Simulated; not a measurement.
Antifluorite K₂Se, treated with PBE-D3(BJ) (plane waves, PAW).

Numerical settings: plane-wave cutoff 500 eV, scalar-relativistic PAW data made under PBE.

Computed at the level's own relaxed cell.

Problem. Estimate the equilibrium volume per atom and lattice constant a that the calculation returns.

Solution. 
- equilibrium volume per atom = 36.66 Å³/atom
- lattice constant a = 7.606 Å

The computed numbers hold no vibrational or temperature effects.

Cost on a shared machine: around 40 core-seconds (rough).

The program is a first-principles code.
